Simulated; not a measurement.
Functionals compared on CH3 on the (111) surface of silicon (2x1 π-bonded chains, buckling started the other way; a constructed slab, bottom: 2 H on 2 bottom sites), one in a cell of 52 Å², started at the site 'top Si', in the program (plane waves, PAW). The structure was relaxed with PBE; the other rows are single points on it, each with its references at the same level. Cutoff 420 eV (500 eV for r2SCAN).

Set-up: 40 atoms, 12.2 Å thick at the start with caps and adatoms under the adsorbate (thin: gaps and levels are the slab's own); mesh 3x3x1; 0.01 eV smearing; dipole correction on; 20 atoms held, the rest relaxed; no symmetry held; spin-polarised, ending with about 1.0 μB a cell; orders that need a larger cell were not tried, no spin-orbit, no U, no dispersion correction. At the end it is bonded to Si. In PBE it is, or lies within 0.03 eV of, the lowest of the starts that converged. These notes are the PBE run's. r2SCAN: The program's check for a lower electronic state was not made. Adsorption energies are against CH4(g) − ½ H2(g). A negative adsorption energy means that the adsorbate is more stable on the surface than in its reference.

```json
[
 {"functional": "PBE", "adsorption energy (eV)": "0.02", "magnetic moment of the cell (μB)": "1.00", "rough cost of the single point": "–"},
 {"functional": "RPBE", "adsorption energy (eV)": "0.07", "magnetic moment of the cell (μB)": "1.00", "rough cost of the single point": "about 10 core-minutes (a rough figure)"},
 {"functional": "r2SCAN", "adsorption energy (eV)": "-0.18", "magnetic moment of the cell (μB)": "1.00", "rough cost of the single point": "about 18 core-minutes (a rough figure)"}
]
```

The program is a quantum-chemistry and plane-wave code.
